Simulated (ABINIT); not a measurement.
## Worked example: self-consistent single point of P (Cmce, 4 atoms in the cell) in ABINIT

Computed with PBE, norm-conserving pseudopotentials (PseudoDojo nc-sr-05 PBE standard) (plane waves; ABINIT 10.0.3).

Input as run:

```
# P, PseudoDojo nc-sr-05 PBE standard
pp_dirpath "./"
pseudos "P.upf"
acell 3*1.0 Angstrom
rprim
         1.6475800000   -5.4644930000    0.0000000000
         1.6475800000    5.4644930000    0.0000000000
         0.0000000000    0.0000000000    4.5431860000
natom 4
ntypat 1
znucl 15
typat 1 1 1 1
xred
         0.4041400000    0.5958600000    0.9111800000
         0.5958600000    0.4041400000    0.0888200000
         0.0958600000    0.9041400000    0.4111800000
         0.9041400000    0.0958600000    0.5888200000
ecut 599 eV
occopt 7
tsmear 0.136 eV
nband 15
kptopt 1
ngkpt 8 8 6
nshiftk 1
shiftk 0 0 0
nstep 80
toldfe 1.0e-09
prtwf 0
prtden 0
```

Output, abridged:

```
 Symmetries : space group Cm c a (# 64); Bravais oC (1-face-center ortho.)

 -outvars: echo values of preprocessed input variables --------
            acell      1.8897261329E+00  1.8897261329E+00  1.8897261329E+00 Bohr
             ecut      2.20128459E+01 Hartree
              ixc     -101130
         kptrlatt        8    0    0      0    8    0      0    0    6
          kptrlen      4.98155997E+01
            natom           4
            nband          15
            ngfft          48      48      40
             nkpt          84
            nstep          80
             nsym           8
           ntypat           1
           occopt           7
            rprim      1.6475800000E+00 -5.4644930000E+00  0.0000000000E+00
                       1.6475800000E+00  5.4644930000E+00  0.0000000000E+00
                       0.0000000000E+00  0.0000000000E+00  4.5431860000E+00
          spgroup          64
           toldfe      1.00000000E-09 Hartree
           tsmear      4.99790825E-03 Hartree
            typat      1  1  1  1
             xred      4.0414000000E-01  5.9586000000E-01  9.1118000000E-01
                       5.9586000000E-01  4.0414000000E-01  8.8820000000E-02
                       9.5860000000E-02  9.0414000000E-01  4.1118000000E-01
                       9.0414000000E-01  9.5860000000E-02  5.8882000000E-01
            znucl       15.00000

== DATASET  1 ==================================================================

 Real(R)+Recip(G) space primitive vectors, cartesian coordinates (Bohr,Bohr^-1):
 R(1)=  3.1134750-10.3263952  0.0000000  G(1)=  0.1605923 -0.0484196  0.0000000
 R(2)=  3.1134750 10.3263952  0.0000000  G(2)=  0.1605923  0.0484196  0.0000000
 R(3)=  0.0000000  0.0000000  8.5853773  G(3)=  0.0000000  0.0000000  0.1164771
 Unit cell volume ucvol=  5.5205647E+02 bohr^3
 Angles (23,13,12)=  9.00000000E+01  9.00000000E+01  1.46443202E+02 degrees

 getcut: wavevector=  0.0000  0.0000  0.0000  ngfft=  48  48  40
         ecut(hartree)=     22.013   => boxcut(ratio)=   2.10715

12 -101130 2 -1 1298                          pspcod,pspxc,lmax,lloc,mmax
     nproj     2     2     2

   6.44728390E+02                                ecore*ucvol(ha*bohr**3)

_setup2: Arith. and geom. avg. npw (full set) are    2723.268    2723.253

--- !BeginCycle
solver: {iscf: 7, nstep: 80, nline: 4, wfoptalg: 0, }
tolerances: {toldfe: 1.00E-09, }
...

     iter   Etot(hartree)      deltaE(h)  residm     vres2
 ETOT  1  -27.682681889205    -2.768E+01 2.785E-02 1.262E+01
 ETOT  2  -27.697732323377    -1.505E-02 1.513E-02 1.581E-01
 ETOT  3  -27.697747003619    -1.468E-05 1.439E-03 9.181E-03
 ETOT  4  -27.697747662950    -6.593E-07 8.358E-04 3.276E-04
 ETOT  5  -27.697747685243    -2.229E-08 1.331E-03 5.262E-05
 ETOT  6  -27.697747688987    -3.744E-09 1.003E-03 7.011E-07
 ETOT  7  -27.697747689026    -3.882E-11 7.247E-04 7.604E-08
 ETOT  8  -27.697747689030    -4.093E-12 2.766E-04 2.615E-09

 At SCF step    8, etot is converged :
  for the second time, diff in etot=  4.093E-12 < toldfe=  1.000E-09

 Cartesian components of stress tensor (hartree/bohr^3)
  sigma(1 1)= -6.52698955E-05  sigma(3 2)=  0.00000000E+00
  sigma(2 2)= -6.94840338E-05  sigma(3 1)=  0.00000000E+00
  sigma(3 3)= -7.82389009E-05  sigma(2 1)=  0.00000000E+00

 ----iterations are completed or convergence reached----

 reduced coordinates (array xred) for    4 atoms
       0.404140000000      0.595860000000      0.911180000000
       0.595860000000      0.404140000000      0.088820000000
       0.095860000000      0.904140000000      0.411180000000
       0.904140000000      0.095860000000      0.588820000000
 cartesian forces (eV/Angstrom) at end:
    1     -0.00000000000000     0.17897805310774     0.30695449554849
    2      0.00000000000000    -0.17897805310774    -0.30695449554849
    3     -0.00000000000000    -0.17897805310774     0.30695449554849
    4      0.00000000000000     0.17897805310774    -0.30695449554849
 frms,max,avg= 2.0514564E-01 3.0695450E-01   0.000E+00  0.000E+00  0.000E+00 e/A
 length scales=  1.889726132886  1.889726132886  1.889726132886 bohr
              =  1.000000000000  1.000000000000  1.000000000000 angstroms
 Fermi (or HOMO) energy (hartree) =   0.19551   Average Vxc (hartree)=  -0.34440
 Eigenvalues (hartree) for nkpt=  84  k points:
 kpt#   1, nband= 15, wtk=  0.00260, kpt=  0.0000  0.0000  0.0000 (reduced coord)
  -0.38915   -0.28821   -0.16759   -0.05617    0.01109    0.01328    0.04283    0.09069
   0.09778    0.14865    0.21361    0.22934    0.26152    0.29592    0.39027
      occupation numbers for kpt#   1
   2.00000    2.00000    2.00000    2.00000    2.00000    2.00000    2.00000    2.00000
   2.00000    2.00000    0.00000    0.00000    0.00000    0.00000    0.00000
 prteigrs : prtvol=0 or 1, do not print more k-points.

--- !EnergyTerms
comment             : Components of total free energy in Hartree
kinetic             :  1.00663064731586E+01
hartree             :  3.65995762672224E+00
xc                  : -8.19526743811242E+00
Ewald energy        : -2.47418882317940E+01
psp_core            :  1.16786673748371E+00
local_psp           : -1.37219002510366E+01
non_local_psp       :  4.06719218740354E+00
internal            : -2.76977328961749E+01
'-kT*entropy'       : -1.47928548349471E-05
total_energy        : -2.76977476890298E+01
total_energy_eV     : -7.53694044423617E+02
band_energy         : -1.17129700852257E+00
...

-Cartesian components of stress tensor (GPa)         [Pressure=  2.0888E+00 GPa]
- sigma(1 1)= -1.92030630E+00  sigma(3 2)=  0.00000000E+00
- sigma(2 2)= -2.04429051E+00  sigma(3 1)=  0.00000000E+00
- sigma(3 3)= -2.30186755E+00  sigma(2 1)=  0.00000000E+00

 Calculation completed.
```

The run converged in 8 iterations.

The starting cell comes from a database of computed structures (which also holds hypothetical and non-ambient phases and stackings), without a prior relaxation at this level. Its lattice was rescaled by a random factor within 2.5 % of one.

Cost on one core of a shared machine: roughly 2 min.
